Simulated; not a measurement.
Ti on the B site (Ti_B) in zinc-blende BP (start: the B site; 64-site cell, 2×2×2 shifted sampling). Calculation: PBE, PAW (plane waves to 420 eV). Total energies of the localised charge states, counted from that of charge +1, and their image corrections (point charge with alignment); the host's valence-band maximum lies at 9.171 eV on the cells' energy zero and its gap is 1.25 eV.

```tsv
charge	moment (μB)	E − E(first) (eV)	correction (eV)
+1	not spin-polarised	0.000	0.469
0	1.0	10.146	0.000
```

Problem. Derive the transition levels above the valence-band maximum and say which of them are thermodynamic.

Solution. A level is the Fermi energy at which two charges have equal formation energy: ε(q/q′) = [E(q′) + corr(q′) − E(q) − corr(q)] / (q − q′) − E_VBM.
ε(+1/0) = [(10.146 + 0.000) − (0.000 + 0.469)] / 1 − 9.171 = 0.51 eV
Thermodynamic levels at least 0.1 eV inside the gap: (+1/0) at 0.51 eV. They hold to tenths of an eV in this cell. Only the charges listed were compared. At charge +2 the carrier sat in host band states, shallow at most. Charge −1 has its level within 0.1 eV of a band edge or past it. Flagged in the runs: a doubtful potential alignment.
